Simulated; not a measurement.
System: YOBr (P4/nmm, No. 129, 6 atoms in the cell; start mp-768906). Method: HSE06+SOC (PAW).

Settings: plane-wave cutoff 460 eV, 6×6×4 k mesh (along the axes of the cell as run), Fermi–Dirac smearing 0.01 eV, PAW data made under PBE.

Cell (relaxed with PBE-D3(BJ)):

```xyz
6
Lattice="3.8321 0.0000 0.0000 0.0000 3.8321 0.0000 0.0000 0.0000 8.1945" Properties=species:S:1:pos:R:3 pbc="T T T"
Y      0.0000     1.9160     1.1316
Y      1.9160     0.0000     7.0630
Br     0.0000     1.9160     5.4290
Br     1.9160     0.0000     2.7655
O      0.0000     0.0000     0.0000
O      1.9160     1.9160     0.0000
```

Problem. Give the computed band gap.

Solution. 
band gap: 5.52 eV (on the SCF k mesh) (direct)

Note: cell and atoms aren't relaxed at this level (largest force component 0.32 eV/Å, pressure 0.3 GPa).

The computed numbers hold no vibrational or temperature effects.

It cost roughly 30 core-minutes of CPU time.

A start named mp-… is a Materials Project structure, which need not be a measured phase.

The program is an electronic-structure code.
